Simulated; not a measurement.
Input for Zr-slab alone, frozen as in the stack:

Input:
```yaml
crystal:
  lattice:
    - [6.637709926, 0.0, 0.0]
    - [-3.318854963, 5.748425418, 0.0]
    - [0.0, 0.0, 28.78]
  atoms:
    - { symbol: Zr, position: [0.185956524, 0.35191676, 0.40588067] }
    - { symbol: Zr, position: [0.165960235, 0.814043476, 0.40588067] }
    - { symbol: Zr, position: [0.666666667, 0.333333333, 0.416978144] }
    - { symbol: Zr, position: [0.64808324, 0.834039765, 0.40588067] }
    - { symbol: Zr, position: [0.319934097, 0.153798913, 0.494905585] }
    - { symbol: Zr, position: [0.333333333, 0.666666667, 0.493803586] }
    - { symbol: Zr, position: [0.846201087, 0.166135184, 0.494905585] }
    - { symbol: Zr, position: [0.833864816, 0.680065903, 0.494905585] }
    - { symbol: Zr, position: [0.166666667, 0.333333333, 0.583677542] }
    - { symbol: Zr, position: [0.166666667, 0.833333333, 0.583677542] }
    - { symbol: Zr, position: [0.666666667, 0.333333333, 0.583059427] }
    - { symbol: Zr, position: [0.666666667, 0.833333333, 0.583677542] }
    - { symbol: Zr, position: [0.333333333, 0.166666667, 0.665175091] }
    - { symbol: Zr, position: [0.333333333, 0.666666667, 0.665439704] }
    - { symbol: Zr, position: [0.833333333, 0.166666667, 0.665175091] }
    - { symbol: Zr, position: [0.833333333, 0.666666667, 0.665175091] }
  symmetry: { detect: true }
basis:
  ecutwfc: 420
  ecutrho_ratio: 4
  xc_grid: 2
kpoints:
  mp_grid: { grid: [6, 6, 1] }
hamiltonian:
  xc: pbe
  dispersion: d3bj
  pseudopotentials: { kind: paw }
scf:
  n_extra_bands: 30
  occupations: { method: fermi_dirac, width: 0.05 }
output:
  forces: true
  eigenvalues: true
efield:
  axis: 3
  dipole_correction: true
```

Method: PBE+D3(BJ) (plane waves to 420 eV, PAW). No spin–orbit coupling. Its k-point mesh 6×6×1, Fermi–Dirac width 0.05 eV. A dipole correction is on.

Task: What does the end of the output print (band table and long remarks left out, numbers rounded to eight decimals)?

Result: 
```
SCF converged after 9 iterations
Free energy (F): -66939.490001 eV
Harris-Foulkes:  -66939.490001 eV  (|F-HF|=3.14e-9)
Internal energy: -66939.256568 eV  (E = F + TS)
E sigma→0 (E₀):  -66939.373284 eV
Entropy (-TS):   -0.233433 eV (-14.590 meV/atom)
Fermi energy:    2.182987 eV
Dipole field:    D = -0.002479 V/Å  (p = -0.015041 e·Å, saw-weighted, corrected)
Work function:   Φ+ = 4.0860 eV   Φ− = 4.0147 eV
Levels:          The Fermi level and band energies are counted from a zero that moves with the ramp; work functions are not
--- Per-component energies (eV) ---
  E_band       = -3821.550474
  E_kinetic    = 5295.908583
  E_local      = -194600.023210  (includes V_loc(G=0)·N_el)
  E_nonlocal   = 1293.905929
  E_hartree    = 94254.108644
  E_xc         = -2568.208449
  E_vxc        = -3030.154447  (∫ρ·V_xc dr)
  E_paw        = -47266.301130  (= ΣΔE_a)
  E_vpaw       = -1289.441264  (= ΣTr[D̂ρ^β])
  E_aug_tail   = 0.000393  (compensation charges beyond the density's cutoff)
  E_efield     = 0.000019  (sawtooth field / dipole correction)
  E_vefield    = 0.032252  (∫n·V_field dr)
  E_ewald      = 76657.479053
  E_disp       = -6.126401  (pairwise vdW)
  E_smearing   = -0.233433  (= −TS)
  E_closure    = 0.000000  (closes the sum)
  Σ components = -66939.490001   (vs F -66939.490001, Δ=0.00e0)
--- Forces (eV/Å), atoms counted from 1 ---
  atom   1  Zr    -0.09915276    -0.22042242     0.71553300
  atom   2  Zr    -0.14131504     0.19608002     0.71553300
  atom   3  Zr    0.00000000     0.00000000    -0.40201728
  atom   4  Zr     0.24046779     0.02434240     0.71553300
  atom   5  Zr    -0.04093760     0.02233229    -0.51348550
  atom   6  Zr     0.00000000     0.00000000    -0.49642301
  atom   7  Zr     0.00112847    -0.04661915    -0.51348550
  atom   8  Zr     0.03980913     0.02428686    -0.51348550
  atom   9  Zr     0.04911180     0.00551893     0.03438299
  atom  10  Zr    -0.01977636    -0.04529153     0.03438299
  atom  11  Zr    0.00000000    0.00000000     0.18881361
  atom  12  Zr    -0.02933544     0.03977260     0.03438299
  atom  13  Zr     0.06865105     0.04720411    -0.00408610
  atom  14  Zr    0.00000000     0.00000000     0.01252632
  atom  15  Zr    -0.07520548     0.03585150    -0.00408610
  atom  16  Zr     0.00655443    -0.08305561    -0.00408610
  max |Σ_I F_I| component: 6.72e-5 eV/Å
```

Cost: around 90 core-seconds (rough).
